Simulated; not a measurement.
Cell and atoms of amorphous gallium oxide (Ga28O42):

```xyz
70
Lattice="10.1656 0.4108 -0.0182 0.4108 9.6487 0.0048 -0.0182 0.0048 9.4495" Properties=species:S:1:pos:R:3 pbc="T T T"
Ga     8.9754     5.5269     6.5189
Ga     2.0840     6.2118     6.9669
Ga     1.7395     5.7721     0.3727
Ga     6.1284     1.6198     4.3350
Ga     9.2792     7.9063     8.5258
Ga     6.7554     3.8174     7.0102
Ga     0.1584     0.6283     7.3312
Ga     7.1727     4.5005     3.6941
Ga     3.0023     1.5125     3.4163
Ga     6.0338     8.4288     0.7874
Ga     4.6676     2.0016     0.4468
Ga     1.7886     3.9526     5.1269
Ga     6.2854     7.1780     7.1998
Ga     3.0932     8.0702     2.1539
Ga     4.4921     6.0190     4.7263
Ga     1.9189     9.2598     5.1456
Ga     8.7942     1.9286     2.4978
Ga     9.0222     9.3220     4.4909
Ga     4.3900     4.3598     1.9073
Ga     5.2881     1.2653     7.1210
Ga     5.7409     8.5114     4.1223
Ga     7.6766     1.1696     9.2159
Ga    10.0703     4.5600     2.4772
Ga     0.9961     6.6915     3.7355
Ga     8.3228     7.3627     2.3249
Ga     3.7798     9.0328     8.1367
Ga     4.4205     5.6266     8.7145
Ga     9.6397     3.6476     8.9909
O      4.6569     0.6312     3.7628
O     10.0768     2.9426     3.2338
O      8.3470     5.4119     2.5517
O      8.6998     2.4289     0.6823
O      0.3864     4.4337     0.7298
O      7.1340     2.6758     3.2096
O      3.5769     7.2187     7.6813
O      9.3611     9.7910     8.2858
O      2.3513     2.2559     4.9445
O      1.2991     4.8765     3.4946
O      4.0735     7.5333     3.6546
O      2.6477     4.9297     8.3782
O      0.4813     2.2885     7.8710
O      9.3151     7.5075     3.9438
O      2.3714     9.5944     3.3301
O      0.6045     4.9776     6.2052
O      6.5495     7.9064     2.5320
O      0.8172     6.8320     8.4602
O      6.7949     2.1199     7.8883
O      8.2942     7.9442     0.5976
O      9.8715     0.5965     5.4915
O      7.2535     9.6248     4.9563
O      5.9393     7.0556     5.3216
O      6.1082     0.6538     0.6553
O      1.6590     7.4199     5.2832
O      7.7535     4.5376     5.4507
O      3.5733     5.8697     1.1892
O      9.0835     9.8130     2.7159
O      5.5297     2.5792     5.7968
O      5.3171     4.8104     3.4791
O      1.4345     7.1840     1.9433
O      2.3013     9.5686     6.9807
O      5.5401     9.0668     7.2351
O      5.2421     3.8003     0.3569
O      5.8885     6.9991     9.0708
O      5.6075     5.2525     7.2436
O      3.1555     5.1683     5.6037
O      8.3503     4.5146     7.9777
O      3.6081     2.5650     1.9877
O      8.2638     7.2084     7.0666
O      4.0618     8.8777     0.7545
O      3.8483     1.3722     8.3567
```

Computed with PBE, scalar-relativistic without spin-orbit coupling (plane waves to 420 eV, PAW).

The cell was made by melting and quenching with the CHGNet potential and then relaxed with DFT. O atoms were pushed apart under 1.9 Å during the dynamics, to hinder bonds among them. The hot cell started wider than the set density and was brought back towards it in steps. It is the lowest in DFT energy of 2 quenches. It is a model cell: composition and starting density were chosen by hand, and all elements were melted together. No dispersion term was used. Its density started from a set value of 4.70 and ended at 4.71 g/cm³. The simulated quench (nominally 350 K/ps over its main leg) is rapid and tends to freeze in more defects than a deposited or slowly cooled glass has. Values belong to this one cell and scatter from quench to quench. Volume and shape were free in the relaxation.

Bonds are counted up to Ga-Ga 2.68 Å, Ga-O 2.40 Å, O-O 1.58 Å. Two cations that share two anions don't count as bonded, nor two that share one unless they lie closer than Ga-Ga 2.61 Å.

Task: Give the coordination numbers, mean bond lengths and angles.

Result: 
```
Item                                                               Value
---------------------------------  -------------------------------------
Mean coordination of Ga by anions   4.36 (20 with 4, 6 with 5, 2 with 6)
Mean coordination of O                        2.90 (4 with 2, 38 with 3)
Mean Ga-O bond                     1.921 Å (spread 0.091 Å, 122 counted)
Bond angle at Ga                               mean 107.8°, spread 20.9°
Bond angle at O                                mean 115.2°, spread 14.7°
```

Task: Which atoms depart from the most common coordination of their element?

Result: Ga2 has 6 (O35 1.94 Å, O40 1.99 Å, O65 2.02 Å, O46 2.05 Å, O44 2.07 Å, O53 2.12 Å); Ga3 has 5 (O40 1.91 Å, O33 1.94 Å, O46 1.95 Å, O55 2.01 Å, O59 2.13 Å); Ga6 has 5 (O64 1.85 Å, O47 1.91 Å, O54 1.99 Å, O66 1.99 Å, O57 2.12 Å); Ga10 has 5 (O63 1.85 Å, O45 1.89 Å, O52 1.94 Å, O69 2.02 Å, O48 2.32 Å); Ga13 has 5 (O51 1.91 Å, O63 1.92 Å, O68 1.98 Å, O61 2.03 Å, O64 2.04 Å); Ga21 has 5 (O45 1.88 Å, O51 1.90 Å, O29 1.93 Å, O39 1.99 Å, O50 2.05 Å); Ga26 has 5 (O35 1.88 Å, O60 1.95 Å, O61 1.98 Å, O70 2.06 Å, O69 2.09 Å); Ga27 has 6 (O64 1.93 Å, O40 1.93 Å, O63 2.04 Å, O35 2.08 Å, O55 2.12 Å, O62 2.27 Å); O30 has 2 (Ga23 1.79 Å, Ga17 1.79 Å); O37 has 2 (Ga12 1.80 Å, Ga9 1.82 Å); O41 has 2 (Ga7 1.78 Å, Ga28 1.79 Å); O56 has 2 (Ga17 1.78 Å, Ga18 1.84 Å).

Task: List the pairs of like atoms that count as bonded by the rules above.

Result: There are none by these rules.
